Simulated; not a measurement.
Consider GaP in the zinc blende structure (space group F-43m, No. 216; a = 5.506 Å).

The other end (x = 1) is GaAs in the zinc blende structure (space group F-43m, No. 216): 23.71 Å³/atom, gap 0.16 eV.

All numbers come from DFT with PBE, PAW potentials and a 420 eV plane-wave cutoff, spin-orbit coupling left out.

Base values:

- Electron mass = 0.10 mₑ (at Γ)
- Band gap = 1.58 eV

Modification: As replaces 25.0 % of the P, ordered in a cell of 8 atoms (starting symmetry P-4m2) and fully relaxed.

Starting cell:

```
CELL_PARAMETERS angstrom
      0.00000    -2.78392    -2.78392
      0.00000    -2.78392     2.78392
    -11.13567     0.00000     0.00000
ATOMIC_POSITIONS crystal
  P  0.50000 0.00000 0.62500
  As 0.00000 0.50000 0.37500
  P  0.50000 0.00000 0.12500
  P  0.00000 0.50000 0.87500
  Ga 0.00000 0.00000 0.00000
  Ga 0.50000 0.50000 0.75000
  Ga 0.00000 0.00000 0.50000
  Ga 0.50000 0.50000 0.25000
```

Task: What does the calculation give for the electron mass after the change?

Result: The electron mass becomes 0.077 mₑ (at Γ) (base: 0.10 mₑ (at Γ)).

Task: What does the calculation give for the band gap after the change?

Result: The band gap decreases by 0.414 eV (1.58 eV → 1.16 eV).

Task: Estimate the effect on the mean first-shell distances.

Result: The mean first-shell distances amounts to P–Ga 2.395 Å (end compound 2.384 Å), As–Ga 2.456 Å (end compound 2.488 Å).

Task: What does the calculation give for the deviation of the volume from the linear after the change?

Result: The deviation of the volume from the linear (Vegard-type) interpolation comes out as -0.2 %.

These are small ordered cells, not random alloys; other orderings at the same x differ. Masses are band curvatures over ±0.01 Å⁻¹ around the edge. No phonon test of stability was made. PBE at its own relaxed lattice puts the conduction-band minimum of GaP at Γ, whereas real GaP has an indirect gap with the minimum near X. The small gap of GaAs can also change with the level of theory.
